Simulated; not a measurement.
# Pressure series in MoSe2

Take MoSe2 in the 2H-MoS2 type structure (space group P6_3/mmc, No. 194; a = 3.305 Å, c = 13.096 Å; layered, stacked along the Cartesian z axis) as the base.

Cell and atoms are relaxed at each pressure.

The values are results of r2SCAN+rVV10 (plane waves to 500 eV, PAW, scalar-relativistic without spin-orbit coupling), not measurements.

Task: Only one of these has no band gap. Which?
(A) pressure 4.2 GPa
(B) pressure 9 GPa
(C) pressure 45 GPa

Result: C, pressure 45 GPa. Computed: pressure 9 GPa: 0.56 eV; pressure 4.2 GPa: 0.73 eV; pressure 45 GPa: zero

The mesh was chosen for an insulator and is coarse for the gapless case. Load acts through the strain it causes; cell and atoms are relaxed under it. No phonon test of stability was made. Competing high-pressure phases were not computed. All final runs are without spin polarisation. The zero or small gap of MoSe2 under pressure 45 GPa can change with the level of theory.

The program is a first-principles code.
